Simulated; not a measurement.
```
CELL_PARAMETERS angstrom
     10.93569     0.00000     0.00000
     -5.46784     9.47058     0.00000
      0.00000     0.00000    24.57000
ATOMIC_POSITIONS crystal
  B  0.24568 0.96502 0.36938
  B  0.19292 0.54380 0.37001
  B  0.35087 0.80708 0.37001
  B  0.50875 0.07027 0.36707
  B  0.14041 0.12289 0.37008
  B  0.29834 0.38602 0.36935
  B  0.45620 0.64913 0.37001
  B  0.61398 0.91232 0.36935
  B  0.40361 0.22821 0.36708
  B  0.56152 0.49125 0.36707
  B  0.71934 0.75432 0.36938
  B  0.87711 0.01752 0.37008
  B  0.66667 0.33333 0.36498
  B  0.82460 0.59639 0.36708
  B  0.98248 0.85959 0.37008
  B  0.77179 0.17540 0.36708
  B  0.92973 0.43848 0.36707
  B  0.08768 0.70166 0.36935
  B  0.03498 0.28066 0.36938
  N  0.22804 0.82458 0.36993
  N  0.17542 0.40346 0.36993
  N  0.33333 0.66667 0.37064
  N  0.49118 0.92994 0.36883
  N  0.12286 0.98251 0.37021
  N  0.28083 0.24573 0.36878
  N  0.43876 0.50882 0.36883
  N  0.59654 0.77196 0.36993
  N  0.38599 0.08786 0.36740
  N  0.54394 0.35096 0.36534
  N  0.70187 0.61401 0.36740
  N  0.85965 0.87714 0.37021
  N  0.64904 0.19298 0.36534
  N  0.80702 0.45606 0.36534
  N  0.96490 0.71917 0.36878
  N  0.75427 0.03510 0.36878
  N  0.91214 0.29813 0.36740
  N  0.07006 0.56124 0.36883
  N  0.01749 0.14035 0.37021
  S  0.83361 0.50039 0.50404
  S  0.00005 0.83357 0.50412
  S  0.83352 0.99995 0.50412
  S  0.00039 0.33345 0.50410
  S  0.16691 0.66685 0.50412
  S  0.16643 0.16648 0.50412
  S  0.33315 0.50005 0.50412
  S  0.49995 0.83309 0.50412
  S  0.33307 0.99961 0.50410
  S  0.49961 0.33322 0.50404
  S  0.66655 0.66693 0.50410
  S  0.66678 0.16639 0.50404
  Mo 0.83343 0.33338 0.56767
  Mo 0.00014 0.66685 0.56777
  Mo 0.83335 0.83335 0.56783
  Mo 0.00000 0.16665 0.56783
  Mo 0.16669 0.50009 0.56783
  Mo 0.16665 0.00000 0.56783
  Mo 0.33315 0.33329 0.56777
  Mo 0.49991 0.66660 0.56783
  Mo 0.33340 0.83331 0.56783
  Mo 0.49995 0.16657 0.56767
  Mo 0.66662 0.50005 0.56767
  Mo 0.66671 0.99986 0.56777
  S  0.83329 0.50001 0.63143
  S  0.00003 0.83336 0.63158
  S  0.83333 0.99997 0.63158
  S  0.99990 0.33337 0.63154
  S  0.16667 0.66676 0.63159
  S  0.16664 0.16667 0.63158
  S  0.33324 0.49992 0.63159
  S  0.50008 0.83333 0.63159
  S  0.33348 0.00010 0.63154
  S  0.49999 0.33328 0.63143
  S  0.66663 0.66652 0.63154
  S  0.66672 0.16671 0.63143
```

Level of theory: PBE+D3(BJ) (plane waves to 420 eV, PAW). Spin–orbit coupling is left out; the runs are not spin-polarised; PBE gaps are too small against experiment. Its k-point mesh 3×3×1, Fermi–Dirac width 0.01 eV. A dipole correction is on.

Problem. Name the layers and their stacking, and give its binding, gap and band alignment.

Solution. MoS2 (√12×√12) on hBN (√19×√19), twisted by 186.6° (MoS2 trigonal-prismatic (1H); layers strained to one cell).
- step of the vacuum level across the stack (top less bottom): +0.19 eV
- in-plane strain of MoS2 against the same sheet relaxed alone: +0.1 %
- interaction energy of the frozen layers: -19.9 meV/Å²
- interaction energy without the D3 term at this geometry: +4.2 meV/Å²
- PBE gap over the mesh and listed points off it: 1.76 eV
- valence and conduction edges under the vacuum level of the lower face: 5.74 and 3.98 eV
- valence and conduction offsets, upper less lower, from the shift of the potential inside the sheets: +0.11 and -2.80 eV
- pair of offsets from the separate layers' vacuum levels: -0.12 and -3.03 eV
- alignment: type I (straddling)
